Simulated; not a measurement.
Input and output of a self-consistent single point for BaFeO3 (Pm-3m, 5 atoms in the cell) (unnamed code).

Level of theory: PBEsol, default PAW files made with PBE (plane waves; the unnamed code).

```yaml
crystal:
  lattice:
    - [4.02000, 0.00000, 0.00000]
    - [0.00000, 4.02000, 0.00000]
    - [0.00000, 0.00000, 4.02000]
  atoms:
    - { symbol: Fe, position: [0.50000, 0.50000, 0.50000], spin: 4.0 }
    - { symbol: O, position: [0.50000, 0.50000, 0.00000] }
    - { symbol: O, position: [0.00000, 0.50000, 0.50000] }
    - { symbol: O, position: [0.50000, 0.00000, 0.50000] }
    - { symbol: Ba, position: [0.00000, 0.00000, 0.00000] }
```
(The spins are starting values, not results.)

Reference input (self-consistent single point, DFT, PBEsol, plane waves, default PAW files made with PBE): basis.ecutwfc = 420 eV; kpoints.mp_grid.grid = 8 8 8; hamiltonian.xc = pbesol; hamiltonian.pseudopotentials = {kind: paw} (the program's default PAW files); magnetization.spin_polarized = true; scf.occupations.method = methfessel_paxton; scf.occupations.width = 0.136 eV. This run's input differs from it in these lines:

```diff
@@ -26,3 +26,3 @@
     method: methfessel_paxton
-    width: 0.136
+    width: 0.3
 output:
```

Output (repeated stretches shortened):

```
SCF iter   1: F=—  HF=-11997.447655 eV  |F-HF|=—  |Δ(HF+E_count)|=         —  Δρ=4.40e-2 (↑4.35e-2 ↓4.40e-2)  dr2=4.02e0  dr2_m=2.00e-1  M=3.690 μB ∫|m|=3.783 μB  β_m=0.30  ethr=3.10e-3  ⟨swp⟩=8.7  Hψ=10287  notcnv=0
Mixer restart at iter 1: flushing history
all-band conjugate gradients solve this SCF's bands
preconditioner: auto → Kerker (q_TF=auto, 2.557 Å⁻¹)
spin=Collinear: Kerker preconditioning applied to the charge; magnetization (m = ρ↑ − ρ↓) channel mixes plain (no charge-response kernel on spin).
   [... lines left out ...]
SCF iter  18: F=—  HF=-11996.168840 eV  |F-HF|=—  |Δ(HF+E_count)|=   6.08e-8  S|Δr|=    0.00e0  Δρ=9.33e-6 (↑6.92e-6 ↓9.33e-6)  dr2=1.76e-7  dr2_m=1.72e-9  M=3.776 μB ∫|m|=3.841 μB  β_m=0.80  ethr=1.78e-9  ⟨swp⟩=1.2  Hψ=1999  notcnv=0  defer=44
SCF iter  19: F=-11996.168840 eV  HF=-11996.168840 eV  |F-HF|=2.22e-9  |Δ(HF+E_count)|=   2.70e-8  S|Δr|=    0.00e0  Δρ=2.67e-6 (↑6.38e-7 ↓2.67e-6)  dr2=4.49e-9  dr2_m=1.00e-9  M=3.776 μB ∫|m|=3.841 μB  ethr=2.27e-10  ⟨swp⟩=11.0  Hψ=9989  notcnv=0
SCF 1 converged in 19 iterations: F = -11996.168840 eV  dr2 = 4.49e-9
Stability not checked (fill_not_monotonic)
Magnetization: 3.7763 μB (23.8882 up, 20.1118 down)
Absolute magnetization: 3.8459 μB (∫|ρ↑−ρ↓|, with the PAW one-centre terms)
Spin contamination: 0.0749 ħ² per cell (⟨S²⟩ above its minimum at these occupations)
Per-site moments (μB) at R_I (Å): [(2.940660277770822, 0.8291249999999999), (0.17201938462807245, 0.8291249999999999), (0.17201938462807337, 0.8291249999999999), (0.1720193846280724, 0.8291249999999999), (0.013744367250433683, 1.1725598199025924)]
Free energy (F): -11996.168840 eV
Internal energy: -11996.181224 eV  (E = F + TS)
   [... lines left out ...]
Fermi energy:    9.988579 eV
   [... lines left out ...]
  atom   1  Fe     0.00000000    -0.00000000    -0.00000000
   [... zero for the other atoms too ...]
--- Stress (GPa, compression-positive) ---
      -12.705267       0.000000       0.000000
        0.000000     -12.705267       0.000000
        0.000000       0.000000     -12.705267
  P = ⅓ Tr σ = -12.7053 GPa (-127.053 kbar)
  The stress holds the Pulay correction. Without it, at fixed plane waves, as pw.x and ABINIT print it: P = -13.3215 GPa
```

The run converged in 19 iterations. Against the reference run the free energy is nearly the same (within 1 meV/atom), the pressure goes from -12.50 to -12.71 GPa and the size of the net moment stays at 0.76 μB/atom.

The starting cell comes from a database of published, mostly measured structures (it also holds non-ambient and calculated ones), without a prior relaxation at this level. With one magnetic atom in the cell only a parallel order is possible. With a pressure of about -13 GPa the cell is away from its equilibrium volume at this level. The unnamed code's pressure includes its estimate of the finite-basis (Pulay) stress. Without the estimate this run gives -13.32 GPa.

Keys are those of the unnamed code.
